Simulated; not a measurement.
```yaml
crystal:
  lattice:
    - [-0.00207, 4.18264, 4.18264]
    - [4.18095, -0.00934, 4.18991]
    - [4.18095, 4.18991, -0.00934]
  atoms:
    - { symbol: Ti, position: [0.00447, 0.00797, 0.99189] }
    - { symbol: Ti, position: [0.99746, 0.00374, 0.50374] }
    - { symbol: Al, position: [0.99798, 0.50071, 0.00071] }
    - { symbol: Ti, position: [0.00447, 0.49189, 0.50797] }
    - { symbol: Al, position: [0.50023, 0.99827, 0.00011] }
    - { symbol: Al, position: [0.50043, 0.99961, 0.49961] }
    - { symbol: Al, position: [0.50132, 0.49960, 0.99960] }
    - { symbol: Al, position: [0.50023, 0.50011, 0.49827] }
    - { symbol: N, position: [0.25466, 0.25094, 0.24362] }
    - { symbol: C, position: [0.25126, 0.25083, 0.75083] }
    - { symbol: N, position: [0.26366, 0.74458, 0.24458] }
    - { symbol: N, position: [0.25466, 0.74362, 0.75094] }
    - { symbol: N, position: [0.74200, 0.25588, 0.25112] }
    - { symbol: C, position: [0.74872, 0.25043, 0.75043] }
    - { symbol: N, position: [0.73647, 0.75071, 0.25071] }
    - { symbol: N, position: [0.74200, 0.75112, 0.75588] }
```

Calculation: PBE (plane waves to 420 eV, PAW). Scalar-relativistic, without spin–orbit coupling; the runs are not spin-polarised. Its k-point mesh 6×6×6, Fermi–Dirac width 0.05 eV.

Question: Give the composition and order of this alloy cell, and its volume and bond lengths.

Answer: A 16-atom cell of (Ti,Al)(N,C) started in the rock salt structure, site fractions Ti 0.375, Al 0.625, N 0.750, C 0.250, short-range order in the first shell -0.07 on the metal sites and -0.11 on the N/C sites (0 is random, a negative value favours unlike neighbours), space group Cm at the end.
| Quantity | Result |
|---|---|
| volume per atom | 9.18 Å³ |
| Al–N bonds | 2.075 Å on average, from 2.041 to 2.103 (23) |
| N–Ti bonds | 2.140 Å on average, from 2.114 to 2.202 (13) |
| Al–C bonds | 2.093 Å on average, from 2.084 to 2.101 (7) |
| C–Ti bonds | 2.067 Å on average, from 2.052 to 2.084 (5) |
| structure type | still rock salt, slightly distorted: each atom keeps six nearest neighbours |
